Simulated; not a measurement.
Consider a (001) superlattice of 4 unit cells of BaHfO3 and 4 of BaSnO3 (both in the cubic perovskite type), in-plane lattice that of KTaO3 strained by -1 %; the cell holds Ba8O24Hf4Sn4 (untilted and non-polar, as the cell's symmetry holds it, where a distortion can lie lower; ending in P4/mmm with a mean c/a of 1.09, so no longer cubic). Offsets are the edge of BaSnO3 less that of BaHfO3.

All values below come from PBE (plane waves to 420 eV, PAW). No spin–orbit coupling. Its k-point mesh 8×8×1, Fermi–Dirac width 0.01 eV.

Predict its period, gap and band alignment.

The period is 34.60 Å. The in-plane lattice vector comes out as 3.984 Å and the strain of bulk BaHfO3 held on this lattice, in plane and along the normal comes out as -5.28 %, then +3.18 %. The strain of bulk BaSnO3 held on this lattice, in plane and along the normal is -4.59 %, then +3.33 %, the PBE gap of the superlattice over the mesh and listed points off it is 1.49 eV and the valence offset, BaSnO3 less BaHfO3 (PBE) comes out as -0.12 eV. The conduction offset, BaSnO3 less BaHfO3 (PBE) is -2.41 eV. The alignment (PBE) is type II (staggered).
